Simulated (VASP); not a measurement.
## Bulk modulus of rock-salt oxides and chalcogenides of divalent metals: LDA against PBE

VASP (plane waves, PAW); cells keep the symmetry of their structure type. Static lattice, from a third-order Birch-Murnaghan fit over five volumes at each level.

Here x stands for PBE B0 and y for LDA B0.

```csv
solid,PBE B0 (GPa),LDA B0 (GPa),cut-off (eV)
BaTe,28.3,?,520
SrTe,32.3,39.2,520
BaS,41.3,50.2,520
PbSe,46.5,56.3,520
CaSe,47.8,57.1,520
PbS,52.8,62.4,520
MgS,74.7,85.0,520
CdO,125.6,162.0,520
```

Fit y against x with a straight line, and predict the withheld value at x = 28.3.

With u = x - 60, the rows have u = -27.700, -18.700, -13.500, -12.200, -7.200, 14.700, 65.600. Means: u 0.14286, y 73.17. About the means, the sum of products is 7873.0 and the sum of squares of u is 6019.2; the slope is their ratio. Least squares gives y = 72.98 + 1.3080·u. Residuals (row less fit): 2.45, 1.68, 0.98, 0.08, -1.16, -7.21, 3.22; standard error 3.83 (degrees of freedom: 5). The slope is 1.31 with a standard error of 0.049. At the withheld row, u = -31.700, so y = 72.98 + 1.3080 × (-31.700) = 31.52 GPa. The calculation gives 34.9 GPa, 3.38 GPa above the prediction (2.7 % of the range of y in the table). The row lies outside the fitted rows, so this is an extrapolation. From the scatter of the fitted rows alone, a prediction at this place has a standard error of 4.39 GPa, so the miss is 0.8 times that.

The rows are a random draw from the solids of this series computed here; series whose standard error about the line passes 12 to 30 % of the range of y, or with no trend, aren't shown in this form.
